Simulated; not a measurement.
# Effect of biaxial strain +1.50 %, plane normal [001], relaxed out of plane on Rh

Base system: Rh in the fcc (Cu type) structure (space group Fm-3m, No. 225; a = 3.832 Å; relaxed with 0.1 eV smearing). Axes: x, y, z lie along the cube axes.

Modification: biaxial strain +1.50 %, plane normal [001], relaxed out of plane (Cartesian); in-plane vectors clamped, the third vector and the atoms free.

Calculations: Kohn–Sham DFT with the PBE functional, run with PAW and 420 eV plane waves, no spin-orbit coupling. k-mesh 29×29×29 (Γ-centred); smearing 0.1 eV (Fermi–Dirac).

The volume per atom grows by 0.23 Å³ to 14.30 Å³ and the energy rises by 8.0 meV/atom. The pressure (mean of the normal stresses, compression positive) goes from zero to -3.9 GPa and the band gap stays zero. The out-of-plane strain amounts to -1.32 % and the ratio −ε⊥/ε∥ amounts to 0.88. The mean in-plane stress (compression positive) amounts to -5.9 GPa.

Stability against distortions was not tested. All final runs are without spin polarisation.
